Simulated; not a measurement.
Functionals compared on H on monolayer 1H MoS2, one in a 3x3 cell, started at the site 'top S', in the program (plane waves, PAW). The structure was relaxed with PBE; the other rows are single points on it, each with its references at the same level. Cutoff 420 eV (500 eV for r2SCAN). The points keep PBE's geometry, so the relaxation of a polaron is left out. All four used the mesh 2x2x1.

Slab: 28 atoms; k 2x2x1, smearing 0.01 eV, dipole-corrected; 1 atoms held, the rest relaxed; held to the part of the start's symmetry that mesh and held atoms allow; spin-polarised, ending with about 1.0 μB a cell, a value that depends on the mesh; orders that need a larger cell were not tried, no spin-orbit, no U, no dispersion correction. The slab shows no gap on its mesh. These notes are the PBE run's. RPBE: The program's check for a lower electronic state was not made. r2SCAN: The program's check for a lower electronic state was not made. HSE06: The program's check for a lower electronic state was not made. Unlike PBE, it ends with a gap of 0.12 eV on the mesh and with uneven moments on the three Mo atoms around H, so its row also holds this change of electronic state. Adsorption energies are against ½ H2(g). A negative adsorption energy means that the adsorbate is more stable on the surface than in its reference.

```tsv
functional	adsorption energy (eV)
PBE	1.88
RPBE	2.00
r2SCAN	1.92
HSE06	1.99
```

The program is an electronic-structure code.
